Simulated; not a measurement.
Starting geometry of a relaxation of a model of amorphous selenium (Se64), as a machine-learned potential (CHGNet) and a short ab initio anneal left it, thermal displacements included (the thermostat lags, so the frame can be far hotter than the set 300 K). It is a model cell: composition and starting density were chosen by hand, and all elements were melted together.

```
CELL_PARAMETERS angstrom
     12.37830     0.00000     0.00000
      0.00000    12.37830     0.00000
      0.00000     0.00000    12.37830
ATOMIC_POSITIONS crystal
  Se 0.12441 0.63305 0.31409
  Se 0.10065 0.19412 0.37999
  Se 0.50210 0.68898 0.18648
  Se 0.71702 0.05517 0.04084
  Se 0.64694 0.31988 0.36087
  Se 0.44815 0.32072 0.09037
  Se 0.85190 0.16764 0.18283
  Se 0.00588 0.71471 0.45493
  Se 0.16359 0.48423 0.01440
  Se 0.84054 0.92016 0.98191
  Se 0.11579 0.42266 0.77421
  Se 0.56499 0.27380 0.63822
  Se 0.23002 0.33633 0.89603
  Se 0.44993 0.00263 0.99951
  Se 0.52672 0.85314 0.39728
  Se 0.15266 0.77917 0.57493
  Se 0.50338 0.57453 0.43544
  Se 0.73032 0.86917 0.61678
  Se 0.89944 0.51818 0.66134
  Se 0.42073 0.00050 0.81065
  Se 0.57171 0.95509 0.58381
  Se 0.24149 0.10380 0.64224
  Se 0.94797 0.32844 0.69005
  Se 0.56346 0.48912 0.28157
  Se 0.18957 0.58561 0.57170
  Se 0.63731 0.71023 0.46140
  Se 0.29416 0.60484 0.72825
  Se 0.07770 0.03346 0.87909
  Se 0.43475 0.17910 0.92267
  Se 0.76047 0.81169 0.21365
  Se 0.88610 0.74294 0.76981
  Se 0.08359 0.16610 0.01450
  Se 0.87726 0.39147 0.95774
  Se 0.34776 0.23622 0.23221
  Se 0.95405 0.66983 0.98875
  Se 0.86006 0.94015 0.49033
  Se 0.51108 0.22935 0.46909
  Se 0.78396 0.13525 0.46157
  Se 0.27185 0.49838 0.16577
  Se 0.39598 0.73957 0.63031
  Se 0.03950 0.02886 0.60855
  Se 0.87153 0.43161 0.16685
  Se 0.65726 0.96709 0.22132
  Se 0.89982 0.02192 0.82079
  Se 0.66274 0.71002 0.08343
  Se 0.28725 0.96400 0.26752
  Se 0.75986 0.21695 0.63298
  Se 0.01771 0.70751 0.16690
  Se 0.56493 0.54681 0.68901
  Se 0.75590 0.54627 0.78444
  Se 0.07894 0.98675 0.43168
  Se 0.73555 0.27423 0.92106
  Se 0.25441 0.37968 0.33264
  Se 0.82940 0.58500 0.36354
  Se 0.45122 0.67559 0.91507
  Se 0.53319 0.50521 0.86396
  Se 0.06213 0.75167 0.84185
  Se 0.34094 0.97764 0.54822
  Se 0.52240 0.78114 0.77724
  Se 0.26464 0.79611 0.20449
  Se 0.63892 0.34628 0.08948
  Se 0.00020 0.06318 0.16247
  Se 0.95996 0.44133 0.35230
  Se 0.13529 0.26740 0.55275
```

Computed with PBE, scalar-relativistic without spin-orbit coupling, PAW (unnamed code default set, large-core Se) (plane waves to 420 eV). Sampling: one k-point at (1/4, 1/4, 1/4); Fermi-Dirac width 0.05 eV; no spin polarisation. The cell is held.

Cut-offs for bonds: Se-Se 2.70 Å.

Q: What does the relaxation do?

A: The energy falls by 140 meV/atom in 86 steps, and the largest force component goes from 1.11 to 0.026 eV/Å. The calculation finished and met its thresholds. Stress components of up to 1.9 GPa stay. Mean coordination at one set of cut-offs (metal atoms count anions alone where O, N, F or Cl are present): Se 1.91 to 2.00. A later run seeded with moments lost them.

Q: How do the atoms move (Å, apart from the cell's own change and a common shift)?

A: 
| atom | dx | dy | dz |
|---|---|---|---|
| Se14 | 1.66 | 0.96 | 1.28 |
| Se61 | -0.51 | -0.92 | 2.03 |
| Se46 | 1.77 | 0.93 | -0.64 |
| Se9 | -0.98 | -1.78 | -0.21 |
| Se4 | 1.22 | 1.64 | -0.06 |
| Se16 | 0.59 | -0.78 | -1.75 |
| Se32 | 1.15 | -1.55 | 0.24 |
| Se57 | -0.40 | -1.79 | 0.60 |
| Se60 | 1.28 | 1.04 | -0.89 |
| Se1 | -1.70 | -0.09 | -0.73 |
| Se33 | -1.19 | 1.31 | 0.06 |
| Se39 | -1.25 | -0.03 | -1.22 |
| Se10 | -0.25 | 1.42 | -0.68 |
| Se18 | 0.12 | 0.09 | 1.54 |
| Se54 | -0.36 | -1.26 | -0.78 |
| Se53 | -0.66 | 0.68 | -1.03 |
| Se36 | -0.21 | -0.75 | 1.15 |
| Se63 | -0.69 | -1.11 | 0.45 |
| Se5 | -0.85 | 0.87 | 0.66 |
| Se21 | -0.04 | 0.18 | 1.35 |
| Se52 | -0.85 | 1.02 | -0.27 |
| Se35 | 0.47 | 1.16 | 0.20 |
| Se15 | 0.74 | 0.86 | 0.50 |
| Se44 | 0.91 | 0.84 | -0.02 |
| Se48 | 1.11 | 0.48 | -0.19 |
| Se56 | -0.60 | -1.06 | -0.03 |
| Se43 | 0.74 | 0.12 | 0.92 |
| Se19 | -0.74 | -0.58 | -0.71 |
| Se40 | -0.68 | 0.40 | 0.86 |
| Se24 | -0.93 | 0.55 | 0.46 |
| Se7 | 1.14 | -0.10 | 0.06 |
| Se17 | -0.30 | 0.95 | 0.47 |
| Se50 | 0.27 | 0.74 | -0.71 |
| Se25 | 0.70 | -0.39 | -0.65 |
| Se59 | -0.15 | -1.00 | 0.06 |
| Se13 | -0.54 | -0.48 | -0.66 |
| Se62 | 0.31 | -0.88 | -0.17 |
| Se27 | -0.85 | 0.24 | -0.31 |
| Se49 | -0.74 | -0.55 | 0.10 |
| Se20 | 0.63 | -0.35 | 0.57 |
| Se31 | 0.72 | -0.48 | -0.29 |
| Se28 | 0.52 | -0.71 | -0.19 |
| Se2 | 0.35 | -0.74 | -0.32 |
| Se29 | 0.70 | -0.46 | 0.27 |
| Se58 | 0.30 | 0.79 | -0.08 |
| Se38 | 0.16 | 0.68 | -0.48 |
| Se11 | -0.16 | -0.20 | -0.78 |
| Se34 | -0.55 | 0.55 | -0.25 |
| Se6 | 0.26 | 0.41 | 0.63 |
| Se47 | -0.18 | -0.67 | -0.35 |
| Se37 | -0.62 | -0.21 | 0.40 |
| Se3 | -0.18 | 0.69 | 0.21 |
| Se41 | -0.20 | -0.59 | -0.15 |
| Se64 | 0.00 | -0.34 | -0.54 |
| Se26 | 0.09 | 0.50 | 0.35 |
| Se45 | -0.23 | 0.53 | 0.12 |
| Se42 | -0.06 | 0.00 | -0.58 |
| Se51 | -0.29 | -0.42 | -0.25 |
| Se55 | 0.21 | -0.18 | 0.49 |
| Se23 | -0.36 | -0.02 | 0.07 |
| Se8 | 0.05 | -0.10 | -0.32 |
| Se22 | -0.26 | 0.14 | -0.06 |
| Se12 | 0.17 | -0.21 | 0.07 |
| Se30 | 0.18 | 0.01 | 0.18 |
